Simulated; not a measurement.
## Ta: response to strain

Take Ta in the bcc (W type) structure (space group Im-3m, No. 229; a = 3.320 Å; relaxed with 0.1 eV smearing) as the base. Axes: x, y, z lie along the cube axes.

Strains are applied to the cell and any free atomic positions relax.

All numbers come from PBE (PAW; 420 eV plane waves; no spin-orbit coupling).

Notes on the quantities. energy relative to the base: free energy F; pressure: mean of the normal stresses, compression positive.

```
variant                      energy relative to the base  pressure  shortest interatomic distance
---------------------------  ---------------------------  --------  -----------------------------
base                                          0 meV/atom   0.0 GPa                        2.876 Å
tensor shear ε_xy = +2.00 %                +6.6 meV/atom   0.2 GPa                        2.837 Å
tensor shear ε_xy = +1.71 %                +4.8 meV/atom   0.1 GPa                        2.843 Å
tensor shear ε_xy = +0.57 %                +0.5 meV/atom   0.0 GPa                              …
tensor shear ε_xy = +1.14 %                            …   0.1 GPa                              …
tensor shear ε_xy = +0.86 %                +1.2 meV/atom   0.0 GPa                        2.859 Å
tensor shear ε_xy = +1.43 %                +3.4 meV/atom   0.1 GPa                        2.848 Å
tensor shear ε_xy = +0.29 %                +0.1 meV/atom   0.0 GPa                        2.870 Å
```

Question: Complete the table.

Answer: 
- tensor shear ε_xy = +0.57 %, shortest interatomic distance: 2.865 Å
- tensor shear ε_xy = +1.14 %, energy relative to the base: +2.1 meV/atom
- tensor shear ε_xy = +1.14 %, shortest interatomic distance: 2.854 Å

Stability against distortions was not tested. The final runs are not spin-polarised.
